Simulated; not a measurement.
Seebeck coefficient (μV/K, mean over directions) of p-type KCl (Fm-3m) against carrier density, PBEsol, rigid bands. Computed gap 5.10 eV; densities at which minority carriers matter at this gap, or further valleys turn the trend, are left out. Conductivity mass 3.5 mₑ (harmonic mean over directions), N_v = 4.4e20 cm⁻³ at 300 K.

```json
[
 {"hole density": "1e16 cm⁻³", "300 K": "1135", "500 K": "1211"},
 {"hole density": "1e17 cm⁻³", "300 K": "937", "500 K": "1013"},
 {"hole density": "1e18 cm⁻³", "300 K": "___", "500 K": "___"},
 {"hole density": "3e18 cm⁻³", "300 K": "644", "500 K": "720"},
 {"hole density": "1e19 cm⁻³", "300 K": "___", "500 K": "616"},
 {"hole density": "3e19 cm⁻³", "300 K": "446", "500 K": "521"},
 {"hole density": "1e20 cm⁻³", "300 K": "344", "500 K": "418"},
 {"hole density": "3e20 cm⁻³", "300 K": "253", "500 K": "326"},
 {"hole density": "1e21 cm⁻³", "300 K": "163", "500 K": "229"}
]
```

Question: What belongs in the gaps?

Answer: 
- 1e18 cm⁻³, 300 K: 739
- 1e18 cm⁻³, 500 K: 814
- 1e19 cm⁻³, 300 K: 540

Rigid bands with a gap fixed in temperature, one relaxation time for all states, no polarons or phonon drag, and whether or not such doping can be reached. Spin-orbit coupling is left out; where it splits the top of the valence band, N_v and the p-type Seebeck coefficient come out somewhat high without it.
